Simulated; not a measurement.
```yaml
crystal:
  lattice:
    - [7.51399, 4.33819, -0.00031]
    - [-2.50196, 4.33350, -0.00003]
    - [-0.00038, -0.00030, 13.52330]
  atoms:
    - { symbol: Ga, position: [0.99789, 0.99965, 0.85420] }
    - { symbol: Ga, position: [0.50151, 0.50077, 0.85501] }
    - { symbol: Ga, position: [0.33653, 0.99851, 0.19112] }
    - { symbol: Ga, position: [0.17038, 0.49619, 0.52305] }
    - { symbol: Al, position: [0.82991, 0.50146, 0.18796] }
    - { symbol: Ga, position: [0.66376, 0.00354, 0.52428] }
    - { symbol: Ga, position: [0.99700, 0.99948, 0.35571] }
    - { symbol: Al, position: [0.50356, 0.50016, 0.35023] }
    - { symbol: Ga, position: [0.33756, 0.00243, 0.68678] }
    - { symbol: Ga, position: [0.16443, 0.50124, 0.02399] }
    - { symbol: Ga, position: [0.82955, 0.49721, 0.68931] }
    - { symbol: Ga, position: [0.66805, 0.99918, 0.02432] }
    - { symbol: Ga, position: [0.99768, 0.00162, 0.14696] }
    - { symbol: Ga, position: [0.50168, 0.49880, 0.14554] }
    - { symbol: Ga, position: [0.33823, 0.99571, 0.47435] }
    - { symbol: Ga, position: [0.16830, 0.49979, 0.81016] }
    - { symbol: Ga, position: [0.82908, 0.50347, 0.47600] }
    - { symbol: Al, position: [0.66515, 0.00068, 0.81441] }
    - { symbol: Ga, position: [0.00021, 0.99787, 0.64307] }
    - { symbol: Al, position: [0.50094, 0.50161, 0.64889] }
    - { symbol: Ga, position: [0.33344, 0.00090, 0.97770] }
    - { symbol: Ga, position: [0.16617, 0.49908, 0.31171] }
    - { symbol: Ga, position: [0.83258, 0.49921, 0.97707] }
    - { symbol: Al, position: [0.66702, 0.99995, 0.31584] }
    - { symbol: O, position: [0.01560, 0.65092, 0.41708] }
    - { symbol: O, position: [0.51747, 0.16020, 0.41206] }
    - { symbol: O, position: [0.35127, 0.64628, 0.74647] }
    - { symbol: O, position: [0.18149, 0.15219, 0.08463] }
    - { symbol: O, position: [0.84039, 0.14626, 0.75141] }
    - { symbol: O, position: [0.68438, 0.64926, 0.08592] }
    - { symbol: O, position: [0.81329, 0.14951, 0.41507] }
    - { symbol: O, position: [0.32698, 0.64517, 0.41383] }
    - { symbol: O, position: [0.15227, 0.14965, 0.74930] }
    - { symbol: O, position: [0.98077, 0.64946, 0.08681] }
    - { symbol: O, position: [0.64848, 0.66605, 0.74835] }
    - { symbol: O, position: [0.48560, 0.15066, 0.08346] }
    - { symbol: O, position: [0.98353, 0.34731, 0.58303] }
    - { symbol: O, position: [0.48612, 0.83548, 0.58320] }
    - { symbol: O, position: [0.31918, 0.34984, 0.91611] }
    - { symbol: O, position: [0.15117, 0.85128, 0.25071] }
    - { symbol: O, position: [0.81345, 0.84807, 0.91475] }
    - { symbol: O, position: [0.65670, 0.34325, 0.25238] }
    - { symbol: O, position: [0.83241, 0.80400, 0.58168] }
    - { symbol: O, position: [0.34232, 0.30823, 0.58457] }
    - { symbol: O, position: [0.16570, 0.80276, 0.91695] }
    - { symbol: O, position: [0.99294, 0.31131, 0.24969] }
    - { symbol: O, position: [0.66801, 0.29845, 0.91416] }
    - { symbol: O, position: [0.50567, 0.80482, 0.25345] }
    - { symbol: O, position: [0.18368, 0.84926, 0.58170] }
    - { symbol: O, position: [0.67424, 0.35571, 0.58436] }
    - { symbol: O, position: [0.51687, 0.85394, 0.91366] }
    - { symbol: O, position: [0.35337, 0.35084, 0.25208] }
    - { symbol: O, position: [0.01455, 0.34757, 0.91717] }
    - { symbol: O, position: [0.83938, 0.84014, 0.25103] }
    - { symbol: O, position: [0.16718, 0.19529, 0.41664] }
    - { symbol: O, position: [0.66138, 0.69690, 0.41246] }
    - { symbol: O, position: [0.50864, 0.19711, 0.74836] }
    - { symbol: O, position: [0.33459, 0.69675, 0.08399] }
    - { symbol: O, position: [0.99936, 0.69462, 0.74940] }
    - { symbol: O, position: [0.83097, 0.20299, 0.08639] }
```

The mixing enthalpy is taken against the end members in the corundum type (which need not be the stable form of Ga2O3), relaxed in the same cell and mesh.

Level of theory: PBE (plane waves to 420 eV, PAW). Spin–orbit coupling is left out; PBE gaps are too small against experiment. Its k-point mesh 3×4×2, Fermi–Dirac width 0.01 eV.

Task: Give the composition and order of this alloy cell, and its volume, bond lengths, mixing enthalpy and gap.

Result: A 60-atom cell of (Al,Ga)2O3 started in the corundum structure, site fractions Al 0.208, Ga 0.792, short-range order -0.01 in the first shell of the mixed sites (0 is random, a negative value favours unlike neighbours), space group P1 at the end.
- volume per atom: 9.79 Å³
- Ga–O bonds: 2.023 Å on average, from 1.928 to 2.161 (114)
- Al–O bonds: 1.957 Å on average, from 1.885 to 2.034 (30)
- mixing enthalpy per site of the mixed sublattice: 20 meV
- departure of the mean lattice parameter from Vegard's line: under 0.15 %, inside the noise of the relaxations
- PBE gap over the mesh and listed points off it: 2.90 eV
